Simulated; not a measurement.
# Element substitutions in HgSe

The reference is HgSe in the zinc blende structure (space group F-43m, No. 216; a = 6.260 Å).

Each row replaces one element on all its sites; cell and atoms are relaxed.

The values are results of PBE, spin-orbit coupling left out, not measurements.

Problem. Only one of these has no band gap. Which?
A. Se → Os
B. Hg → Zn
C. Hg → Be

Solution. A, Se → Os. Computed: Hg → Zn: 1.15 eV; Se → Os: zero; Hg → Be: 2.67 eV

With Hg and Os present, leaving out spin-orbit coupling can change the band edges. Whether these cells are dynamically stable was not tested. As relaxed here, HgOs is a hypothetical phase, not in the database extracts checked. All final runs are without spin polarisation. HgOs has a high density of states at the Fermi level and may be magnetic at this level.
